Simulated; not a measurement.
A periodic model of amorphous Ga₂₄O₃₇Zn:

```yaml
crystal:
  lattice:
    - [9.19386, -0.07508, 0.06888]
    - [-0.07508, 8.90377, 0.04804]
    - [0.06888, 0.04804, 9.37087]
  atoms:
    - { symbol: Ga, position: [0.78381, 0.30375, 0.00096] }
    - { symbol: Ga, position: [0.95438, 0.01933, 0.16022] }
    - { symbol: Ga, position: [0.51206, 0.70307, 0.12728] }
    - { symbol: Ga, position: [0.63736, 0.27289, 0.63172] }
    - { symbol: Ga, position: [0.10954, 0.88931, 0.86554] }
    - { symbol: Ga, position: [0.99966, 0.97946, 0.53601] }
    - { symbol: Ga, position: [0.48818, 0.05272, 0.91154] }
    - { symbol: Ga, position: [0.58314, 0.10412, 0.26918] }
    - { symbol: Ga, position: [0.71107, 0.83262, 0.36516] }
    - { symbol: Ga, position: [0.30090, 0.95659, 0.14712] }
    - { symbol: Ga, position: [0.16150, 0.68397, 0.58397] }
    - { symbol: Ga, position: [0.20179, 0.58858, 0.26782] }
    - { symbol: Ga, position: [0.39708, 0.97053, 0.55932] }
    - { symbol: Ga, position: [0.07900, 0.36542, 0.97730] }
    - { symbol: Ga, position: [0.20026, 0.19779, 0.36421] }
    - { symbol: Ga, position: [0.95601, 0.37603, 0.44189] }
    - { symbol: Ga, position: [0.58552, 0.74212, 0.78934] }
    - { symbol: Ga, position: [0.81324, 0.60914, 0.59205] }
    - { symbol: Ga, position: [0.42342, 0.33575, 0.10442] }
    - { symbol: Ga, position: [0.34316, 0.27180, 0.71520] }
    - { symbol: Ga, position: [0.82606, 0.00981, 0.85356] }
    - { symbol: Ga, position: [0.87947, 0.60185, 0.15660] }
    - { symbol: Ga, position: [0.64205, 0.43340, 0.33102] }
    - { symbol: Ga, position: [0.28804, 0.56928, 0.88621] }
    - { symbol: O, position: [0.03903, 0.69694, 0.21705] }
    - { symbol: O, position: [0.23647, 0.46943, 0.06473] }
    - { symbol: O, position: [0.29033, 0.16361, 0.54300] }
    - { symbol: O, position: [0.84873, 0.83858, 0.51033] }
    - { symbol: O, position: [0.64460, 0.92109, 0.86966] }
    - { symbol: O, position: [0.74515, 0.20376, 0.83143] }
    - { symbol: O, position: [0.00249, 0.56861, 0.53812] }
    - { symbol: O, position: [0.48752, 0.50149, 0.21566] }
    - { symbol: O, position: [0.48733, 0.41701, 0.66923] }
    - { symbol: O, position: [0.49435, 0.10523, 0.70103] }
    - { symbol: O, position: [0.78069, 0.01290, 0.26128] }
    - { symbol: O, position: [0.27598, 0.97126, 0.94159] }
    - { symbol: O, position: [0.70861, 0.72101, 0.17889] }
    - { symbol: O, position: [0.00253, 0.16704, 0.45266] }
    - { symbol: O, position: [0.94403, 0.90301, 0.99229] }
    - { symbol: O, position: [0.83712, 0.43760, 0.28238] }
    - { symbol: O, position: [0.47196, 0.64145, 0.93407] }
    - { symbol: O, position: [0.99085, 0.99645, 0.73697] }
    - { symbol: O, position: [0.53008, 0.93979, 0.40093] }
    - { symbol: O, position: [0.28491, 0.59710, 0.45443] }
    - { symbol: O, position: [0.65811, 0.62102, 0.44930] }
    - { symbol: O, position: [0.80346, 0.38453, 0.58535] }
    - { symbol: O, position: [0.96508, 0.20130, 0.04060] }
    - { symbol: O, position: [0.18504, 0.88735, 0.54199] }
    - { symbol: O, position: [0.12790, 0.38714, 0.31875] }
    - { symbol: O, position: [0.60110, 0.25134, 0.42429] }
    - { symbol: O, position: [0.36798, 0.18135, 0.23601] }
    - { symbol: O, position: [0.50572, 0.96811, 0.10692] }
    - { symbol: O, position: [0.41708, 0.24956, 0.92405] }
    - { symbol: O, position: [0.75519, 0.65065, 0.76978] }
    - { symbol: O, position: [0.13461, 0.02157, 0.24441] }
    - { symbol: O, position: [0.90235, 0.48056, 0.98906] }
    - { symbol: O, position: [0.16077, 0.69919, 0.79434] }
    - { symbol: O, position: [0.19086, 0.39215, 0.80023] }
    - { symbol: O, position: [0.32615, 0.75046, 0.18878] }
    - { symbol: O, position: [0.44319, 0.78323, 0.65673] }
    - { symbol: O, position: [0.63270, 0.26988, 0.12833] }
    - { symbol: Zn, position: [0.46765, 0.59427, 0.54052] }
```

Methods: PBE, scalar-relativistic without spin-orbit coupling; r2SCAN, scalar-relativistic without spin-orbit coupling; HSE06, scalar-relativistic without spin-orbit coupling. Neutral PBE cell, which sets geometry, pressure and energy: sampling: a 2×2×2 Γ-centred mesh; Fermi-Dirac width 0.02 eV; no spin polarisation. Exact exchange is cut at the faces of this 9 Å cell, which leaves hybrid gaps a finite-size error.

It comes from a melt-quench run on a machine-learned potential (CHGNet), relaxed afterwards by DFT. O atoms were pushed apart during the dynamics, to hinder bonds among them. The hot cell started wider than the set density and was brought back towards it in steps. It is the lowest in DFT energy of 2 quenches. It is a model cell: composition and starting density were chosen by hand, and all elements were melted together. No dispersion term was used. The quench was far faster than any real one, so the model tends to hold more defects than a real film. One small periodic cell is one sample of the glass; other quenches scatter about these values. Volume and shape were free in the relaxation. Cycles of charging lowered its energy after that relaxation.

**Question.** Give the pressure, the energy against reference phases and the spacing of the highest filled and lowest empty levels.

**Answer.** 
```json
{
 "Pressure on a 2×2×2 Γ-centred mesh": "0.17 GPa",
 "Largest force and stress component on that mesh (the relaxation ran on the zone centre alone)": "0.10 eV/Å and 0.4 GPa",
 "Energy relative to beta Ga2O3 + spinel ZnGa2O4 (lowest mix at this level among the phases computed, not always the ambient ones)": "0.160 eV/atom",
 "Level gap on a 2×2×2 Γ-centred mesh (PBE)": "1.33 eV",
 "Level gap at the zone centre (PBE)": "1.35 eV",
 "Level gap at the zone centre (r2SCAN)": "1.87 eV",
 "Level gap at the zone centre (HSE06)": "3.03 eV",
 "Distance between the nearest levels spread over more than a fifth of the atoms or a third of the atoms of their main element (six at least) (PBE, zone centre)": "1.73 eV"
}
```

**Question.** At PBE and the zone centre, how localised are the states just below and above the Fermi level (participation number: the atoms over which a state spreads)?

**Answer.** The highest filled state is spread over 7.9 atoms' worth, largest on O46, with weights by element (charge in smoothed Voronoi cells) O 0.95, Ga 0.04, Zn 0.00. The lowest empty state is spread over 54.7 atoms' worth, largest on Ga14, with weights by element (charge in smoothed Voronoi cells) O 0.52, Ga 0.47, Zn 0.02.

At PBE the levels at the filled edge of the gap are localised (band-tail or defect states), and the nearest spread-out levels lie 1.7 eV apart at the zone centre.

Neighbours within Ga-Ga 2.68 Å, Ga-O 2.52 Å, Ga-Zn 2.68 Å, O-O 1.58 Å, O-Zn 2.26 Å, Zn-Zn 2.68 Å count as bonded. Two cations that share two anions don't count as bonded, nor two that share one unless they lie closer than Ga-Ga 2.61 Å, Ga-Zn 2.61 Å, Zn-Zn 2.61 Å.

Added carriers, by PBE, scalar-relativistic without spin-orbit coupling on the zone centre alone. Charged cells keep the cell fixed and stand in a uniform background, with no image correction, at a width of 0.01 eV; where the count is odd the moment is locked at 1 μB, unless the neutral cell bore moments. Each starts from the undistorted neutral geometry alone. PBE's self-interaction favours spread-out carriers, so it can miss traps that a hybrid finds.

**Question.** What happens at PBE when the cell takes an extra electron and the atoms relax?

**Answer.** Relaxation lowers the charged cell by 0.01 eV. The largest moves are Ga24 0.02 Å, O58 0.02 Å, O47 0.02 Å, O42 0.02 Å. The level that holds the added charge spreads over 54.3 atoms' worth, most on Ga24 (weight 0.04): a carrier spread over the cell. No bond crosses its cut-off with a change of over 0.15 Å (metal-metal contacts aside). Made neutral again at that geometry, the cell lies +0.01 eV from the neutral start.

**Question.** What happens at PBE when the cell takes a hole and the atoms relax?

**Answer.** Relaxation lowers the charged cell by 0.22 eV. The largest moves are O46 0.27 Å, Ga4 0.24 Å, O51 0.19 Å, Ga18 0.18 Å. The level that was emptied spreads over 3.3 atoms' worth, most on O50 (weight 0.39): a localised (trapped) carrier, which neighbours of that atom can share. Bonds broken: Ga10-O51. Made neutral again at that geometry, the cell lies +0.89 eV from the neutral start (a closed shell was imposed there, with levels 0.10 eV apart, so this is an upper bound).
